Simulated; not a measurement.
System: white tin (β-Sn). Method: PBEsol+SOC (plane waves, PAW).

Run with plane-wave cutoff 520 eV, 20×20×20 k mesh, Fermi–Dirac smearing 0.05 eV, PAW data made under PBE.

Shape and atoms are relaxed at each volume.

Pressure at four volumes; x = ln(V/26.875 Å³). One pressure is withheld.

```
V (Å³/atom)        x  P (GPa)
-----------  -------  -------
25.800       -0.0408     2.52
26.875        0.0000     0.00
27.413        0.0198    -1.05
27.950        0.0392        ?
```

### Question
Pass a parabola P(x) through the three rows shown, estimate the bulk modulus and its pressure derivative near zero pressure, and predict the withheld pressure.

### Answer
Slopes between the rows: (0.00 − (2.52))/(0.0000 − (-0.0408)) = -61.76 and (-1.05 − (0.00))/(0.0198 − (0.0000)) = -53.03 GPa. Their difference over the span 0.0606 is c = 8.73/0.0606 = 144.1 GPa, so P(x) = 2.52 + (-61.76)(x − (-0.0408)) + 144.1 (x − (-0.0408))(x − (0.0000)). At the middle row B = −dP/dx = −[-61.76 + 144.1 × 0.0408] = 55.9 GPa, and B′ = dB/dP = 2c/B = 5.2. At x = 0.0392 the parabola gives -1.97 GPa; the run gives -1.99 GPa. The Birch–Murnaghan fit to the energies at all volumes has B0 = 55.9 GPa and B′ = 4.8.

Measured, for comparison: bulk modulus 57.0 GPa (temperature not stated, not corrected to a static lattice; as tabulated in Chen et al. (2023), arXiv:2209.05059). Computed less measured: bulk modulus -1.9 %.

The program is a code for electronic structure.
